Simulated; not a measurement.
A frame of ab initio MD of a melt of carbon (C138) on one leg of its quench (2468 K at the leg's start), 375 fs into this leg, kinetic temperature 2729 K, at a set volume. The leg lasts 0.4 ps and starts with fresh velocities, so the frame isn't in equilibrium. It is a model cell: composition and starting density were chosen by hand, and all elements were melted together.

```yaml
crystal:
  lattice:
    - [10.71394, 0.00000, 0.00000]
    - [0.00000, 10.71394, 0.00000]
    - [0.00000, 0.00000, 10.71394]
  atoms:
    - { symbol: C, position: [0.27296, 0.16765, 0.74593] }
    - { symbol: C, position: [0.03144, 0.06258, 0.88663] }
    - { symbol: C, position: [0.12740, 0.50075, 0.95425] }
    - { symbol: C, position: [0.69956, 0.50245, 0.15881] }
    - { symbol: C, position: [0.15262, 0.45736, 0.31174] }
    - { symbol: C, position: [0.32810, 0.25901, 0.07307] }
    - { symbol: C, position: [0.17431, 0.84789, 0.15994] }
    - { symbol: C, position: [0.80434, 0.61646, 0.44118] }
    - { symbol: C, position: [0.47111, 0.69445, 0.80110] }
    - { symbol: C, position: [0.33392, 0.11836, 0.35703] }
    - { symbol: C, position: [0.54707, 0.79748, 0.04557] }
    - { symbol: C, position: [0.28990, 0.00524, 0.27965] }
    - { symbol: C, position: [0.08993, 0.46252, 0.69883] }
    - { symbol: C, position: [0.26952, 0.14221, 0.88236] }
    - { symbol: C, position: [0.97956, 0.96299, 0.23124] }
    - { symbol: C, position: [0.38969, 0.35435, 0.20351] }
    - { symbol: C, position: [0.70562, 0.63585, 0.77407] }
    - { symbol: C, position: [0.76216, 0.72253, 0.09985] }
    - { symbol: C, position: [0.65971, 0.58824, 0.46988] }
    - { symbol: C, position: [0.86020, 0.71037, 0.55148] }
    - { symbol: C, position: [0.85936, 0.23816, 0.55783] }
    - { symbol: C, position: [0.09999, 0.25162, 0.34522] }
    - { symbol: C, position: [0.27813, 0.29447, 0.68413] }
    - { symbol: C, position: [0.97708, 0.36733, 0.85337] }
    - { symbol: C, position: [0.09619, 0.77225, 0.63198] }
    - { symbol: C, position: [0.24176, 0.20141, 0.13837] }
    - { symbol: C, position: [0.58854, 0.00017, 0.85830] }
    - { symbol: C, position: [0.59485, 0.42968, 0.19821] }
    - { symbol: C, position: [0.91776, 0.47410, 0.04642] }
    - { symbol: C, position: [0.04679, 0.48251, 0.08892] }
    - { symbol: C, position: [0.45580, 0.88757, 0.04741] }
    - { symbol: C, position: [0.76494, 0.17351, 0.07687] }
    - { symbol: C, position: [0.65378, 0.87985, 0.81689] }
    - { symbol: C, position: [0.77797, 0.77837, 0.99055] }
    - { symbol: C, position: [0.73975, 0.99394, 0.31894] }
    - { symbol: C, position: [0.03039, 0.88234, 0.72600] }
    - { symbol: C, position: [0.85408, 0.22424, 0.70976] }
    - { symbol: C, position: [0.91309, 0.07567, 0.94886] }
    - { symbol: C, position: [0.77656, 0.40667, 0.84942] }
    - { symbol: C, position: [0.65645, 0.91539, 0.38995] }
    - { symbol: C, position: [0.14263, 0.10088, 0.09490] }
    - { symbol: C, position: [0.91517, 0.53398, 0.25552] }
    - { symbol: C, position: [0.53717, 0.94937, 0.38265] }
    - { symbol: C, position: [0.90697, 0.92050, 0.47581] }
    - { symbol: C, position: [0.43836, 0.74420, 0.48941] }
    - { symbol: C, position: [0.15773, 0.79503, 0.03378] }
    - { symbol: C, position: [0.83635, 0.49822, 0.15608] }
    - { symbol: C, position: [0.56618, 0.46980, 0.80081] }
    - { symbol: C, position: [0.53660, 0.66565, 0.09795] }
    - { symbol: C, position: [0.25313, 0.98870, 0.15278] }
    - { symbol: C, position: [0.98296, 0.65280, 0.59075] }
    - { symbol: C, position: [0.21973, 0.79331, 0.57336] }
    - { symbol: C, position: [0.54538, 0.07234, 0.33723] }
    - { symbol: C, position: [0.60885, 0.48652, 0.52342] }
    - { symbol: C, position: [0.40919, 0.09998, 0.72324] }
    - { symbol: C, position: [0.03190, 0.59700, 0.44142] }
    - { symbol: C, position: [0.68040, 0.51554, 0.79025] }
    - { symbol: C, position: [0.17288, 0.07010, 0.68543] }
    - { symbol: C, position: [0.87678, 0.43829, 0.93028] }
    - { symbol: C, position: [0.90410, 0.79923, 0.94493] }
    - { symbol: C, position: [0.66699, 0.06877, 0.93160] }
    - { symbol: C, position: [0.83163, 0.74117, 0.21705] }
    - { symbol: C, position: [0.23281, 0.03812, 0.57710] }
    - { symbol: C, position: [0.24048, 0.68131, 0.05052] }
    - { symbol: C, position: [0.60090, 0.74143, 0.82332] }
    - { symbol: C, position: [0.86555, 0.99614, 0.32948] }
    - { symbol: C, position: [0.42922, 0.13185, 0.59151] }
    - { symbol: C, position: [0.60182, 0.27350, 0.56936] }
    - { symbol: C, position: [0.43912, 0.60680, 0.14270] }
    - { symbol: C, position: [0.91162, 0.53576, 0.38483] }
    - { symbol: C, position: [0.47899, 0.26373, 0.24853] }
    - { symbol: C, position: [0.45251, 0.16019, 0.31676] }
    - { symbol: C, position: [0.90717, 0.82523, 0.78758] }
    - { symbol: C, position: [0.47950, 0.48484, 0.57436] }
    - { symbol: C, position: [0.34058, 0.87150, 0.31032] }
    - { symbol: C, position: [0.48665, 0.43967, 0.70239] }
    - { symbol: C, position: [0.91012, 0.12376, 0.36472] }
    - { symbol: C, position: [0.68898, 0.19278, 0.20732] }
    - { symbol: C, position: [0.81610, 0.34376, 0.50427] }
    - { symbol: C, position: [0.21068, 0.24478, 0.27510] }
    - { symbol: C, position: [0.09915, 0.40143, 0.85879] }
    - { symbol: C, position: [0.52951, 0.19067, 0.55243] }
    - { symbol: C, position: [0.28586, 0.79018, 0.22249] }
    - { symbol: C, position: [0.87840, 0.31484, 0.79238] }
    - { symbol: C, position: [0.35259, 0.25250, 0.95050] }
    - { symbol: C, position: [0.11269, 0.68049, 0.74647] }
    - { symbol: C, position: [0.60803, 0.30786, 0.22309] }
    - { symbol: C, position: [0.69569, 0.19511, 0.95891] }
    - { symbol: C, position: [0.25367, 0.59285, 0.48757] }
    - { symbol: C, position: [0.80598, 0.74920, 0.67644] }
    - { symbol: C, position: [0.05151, 0.86239, 0.21370] }
    - { symbol: C, position: [0.35500, 0.49581, 0.49550] }
    - { symbol: C, position: [0.31407, 0.67227, 0.16983] }
    - { symbol: C, position: [0.31856, 0.13932, 0.50899] }
    - { symbol: C, position: [0.04350, 0.58054, 0.69362] }
    - { symbol: C, position: [0.89911, 0.12271, 0.51989] }
    - { symbol: C, position: [0.00145, 0.09217, 0.16077] }
    - { symbol: C, position: [0.37165, 0.97652, 0.04117] }
    - { symbol: C, position: [0.79359, 0.73808, 0.37027] }
    - { symbol: C, position: [0.21629, 0.59729, 0.94729] }
    - { symbol: C, position: [0.26165, 0.90730, 0.55162] }
    - { symbol: C, position: [0.39008, 0.35739, 0.75244] }
    - { symbol: C, position: [0.06972, 0.51068, 0.22089] }
    - { symbol: C, position: [0.66456, 0.62329, 0.11487] }
    - { symbol: C, position: [0.80596, 0.07712, 0.88436] }
    - { symbol: C, position: [0.16340, 0.35773, 0.72595] }
    - { symbol: C, position: [0.67700, 0.79503, 0.43224] }
    - { symbol: C, position: [0.91858, 0.39986, 0.43184] }
    - { symbol: C, position: [0.68567, 0.37932, 0.54639] }
    - { symbol: C, position: [0.88151, 0.11355, 0.07303] }
    - { symbol: C, position: [0.14392, 0.57985, 0.41580] }
    - { symbol: C, position: [0.65361, 0.32169, 0.90567] }
    - { symbol: C, position: [0.23368, 0.66811, 0.83095] }
    - { symbol: C, position: [0.41820, 0.87139, 0.42605] }
    - { symbol: C, position: [0.94741, 0.79514, 0.16836] }
    - { symbol: C, position: [0.99603, 0.77597, 0.02022] }
    - { symbol: C, position: [0.29108, 0.27200, 0.52641] }
    - { symbol: C, position: [0.37080, 0.04836, 0.91295] }
    - { symbol: C, position: [0.05799, 0.01056, 0.75674] }
    - { symbol: C, position: [0.46605, 0.03560, 0.83400] }
    - { symbol: C, position: [0.54672, 0.36978, 0.88928] }
    - { symbol: C, position: [0.86693, 0.00015, 0.57385] }
    - { symbol: C, position: [0.01605, 0.17053, 0.29086] }
    - { symbol: C, position: [0.42753, 0.33892, 0.88365] }
    - { symbol: C, position: [0.59129, 0.71032, 0.49373] }
    - { symbol: C, position: [0.66062, 0.09287, 0.27330] }
    - { symbol: C, position: [0.81601, 0.11249, 0.74921] }
    - { symbol: C, position: [0.05725, 0.37045, 0.39183] }
    - { symbol: C, position: [0.46499, 0.45714, 0.15457] }
    - { symbol: C, position: [0.77435, 0.88318, 0.75407] }
    - { symbol: C, position: [0.65188, 0.81646, 0.94260] }
    - { symbol: C, position: [0.81210, 0.99209, 0.67624] }
    - { symbol: C, position: [0.87727, 0.81158, 0.44378] }
    - { symbol: C, position: [0.34928, 0.67219, 0.78466] }
    - { symbol: C, position: [0.31200, 0.69553, 0.53955] }
    - { symbol: C, position: [0.10818, 0.12234, 0.96611] }
    - { symbol: C, position: [0.31120, 0.36607, 0.43387] }
    - { symbol: C, position: [0.27077, 0.36173, 0.30601] }
```

All values below come from PBE, scalar-relativistic without spin-orbit coupling (plane waves to 420 eV, PAW). Sampling: the zone centre alone; Fermi-Dirac width 0.1 eV; no spin polarisation. One k-point is coarse where levels lie close to the Fermi energy, as here: forces can move by some tenths of an eV/Å on a denser mesh.

**Question.** List the forces that the calculation returns.

**Answer.** 
```
atom     Fx     Fy     Fz
----  -----  -----  -----
C1    -0.28  -4.58  -0.20
C2    -1.45   0.25  -0.02
C3     1.26  -1.47   2.83
C4    -0.87   3.75  -0.56
C5    -1.36   2.18   3.41
C6     0.98   2.30   3.73
C7     2.05   2.61  -1.69
C8    -2.68   0.58   0.87
C9    -1.37   0.11   0.38
C10   -3.77  -0.23  -0.12
C11   -1.69   1.37  -1.03
C12    2.28  -2.67   2.76
C13    2.50  -4.25   1.28
C14   -0.18   2.22   2.73
C15   -1.41   3.51  -0.04
C16   -2.02   0.86  -1.30
C17   -0.15   6.22  -1.63
C18   -1.30  -2.92   6.13
C19    0.24   2.48   1.29
C20    1.34  -1.60   2.12
C21    1.15  -5.29   6.36
C22   -2.53  -0.33  -1.82
C23    1.05   0.77  -0.09
C24   -5.11   1.76   2.04
C25   -2.25  -0.21   4.34
C26   -6.49  -1.04   3.71
C27    1.34  -1.01  -0.47
C28    1.01   2.17  -4.58
C29   -2.18   0.78   2.56
C30    2.44   0.55  -2.04
C31    1.16  -1.48   0.56
C32    1.10   0.70   4.78
C33   -2.16  -0.68   1.82
C34   -0.34   1.19  -2.32
C35   -4.41  -1.17  -0.63
C36   -1.67   0.27   0.07
C37   -0.82  -2.10  -5.11
C38    0.04  -0.75   0.85
C39   -3.75  -1.85   0.05
C40    2.49  -2.58  -0.21
C41   -0.26   1.36   0.60
C42    2.92  -2.17  -3.98
C43   -4.80   1.74   2.07
C44   -1.13   3.66  -3.69
C45    1.89   1.25  -0.04
C46   -1.60  -3.39   1.86
C47    2.13  -1.15   1.58
C48   -2.80  -0.64  -0.82
C49    4.79   3.68  -1.62
C50   -1.74   0.86  -2.79
C51    3.70   1.59  -4.87
C52    0.57  -0.12  -0.26
C53   -1.10   0.53  -1.49
C54   -0.14  -0.95  -0.26
C55   -0.26   0.73  -2.37
C56   -7.54   2.44   4.68
C57    5.85  -0.16   0.39
C58   -1.05   1.09   2.17
C59    4.58  -0.27   0.97
C60   -2.63   0.19  -5.76
C61    1.46   0.73  -2.28
C62    1.21   1.38  -2.26
C63    0.03  -2.65  -2.39
C64   -2.15   0.76   0.28
C65   -0.78  -1.58  -2.28
C66    6.33   0.61   1.31
C67   -0.03  -2.62   2.12
C68    5.44   4.93  -0.25
C69   -3.74  -5.41   2.29
C70   -1.06   1.22   4.92
C71    1.99   1.11   0.81
C72    0.26  -0.51  -0.76
C73   -0.62  -0.68   1.40
C74   -0.48  -0.45  -0.51
C75   -2.16   4.05   0.91
C76   -4.58   0.21  -1.71
C77    3.08  -0.86   2.06
C78    1.33   5.25  -4.61
C79    0.65   3.84  -1.90
C80    3.80  -1.30  -0.76
C81    2.76   0.82  -2.16
C82    0.31  -1.98  -0.18
C83    0.41  -1.10   1.63
C84   -0.82   3.54   0.83
C85   -0.47  -0.09  -1.29
C86    3.00  -0.97  -0.05
C87   -2.15  -7.16   0.73
C88   -0.51   0.57   0.35
C89    5.99  -4.05   0.75
C90   -0.84  -0.22   5.12
C91    0.04  -0.31   1.89
C92   -2.31  -2.56  -1.20
C93    0.07   0.41  -4.56
C94   -2.35  -2.79  -1.00
C95    0.12   1.76  -0.13
C96   -1.32   2.64  -4.29
C97    1.64   0.10   3.47
C98   -1.50   1.28  -1.74
C99    0.01  -0.28  -3.61
C100  -1.71  -0.81   0.14
C101   0.55   4.22  -1.13
C102   1.08   1.37   0.23
C103  -4.64  -1.36  -6.29
C104  -0.98   0.16  -0.16
C105  -4.10   1.55  -2.47
C106  -2.97   5.21   0.59
C107  -0.77  -0.37  -1.66
C108   1.77   1.46  -0.66
C109   0.16  -2.35  -1.52
C110   2.86   0.65   0.39
C111   5.86  -3.47  -1.93
C112   7.62  -3.47   2.33
C113  -3.34  -1.83  -2.60
C114   1.74  -1.24   0.08
C115   0.55  -2.39  -1.23
C116   4.35   0.79   4.89
C117   0.02   2.52   1.10
C118  -3.72  -1.45   5.73
C119   4.26  -1.34  -0.47
C120  -2.34   2.61  -4.68
C121   0.70   3.83   0.08
C122   5.11   2.47  -7.95
C123  -6.73  -3.62   1.62
C124  -6.96  -4.53  -2.36
C125  -1.17  -0.30  -3.70
C126   0.52  -3.02   3.11
C127  -0.79  -4.24   0.37
C128  -1.62  -3.28  -0.74
C129   1.11   4.96   3.11
C130   3.27  -1.84  -4.83
C131   1.29  -3.96   1.25
C132  -4.69   2.04   7.02
C133   0.43  -5.42   4.03
C134   5.85   2.42   0.88
C135   0.41   3.74  -0.71
C136   7.88  -1.37  -2.66
C137   1.79   1.17   5.63
C138   1.76   2.18  -3.01
```
(forces in eV/Å)
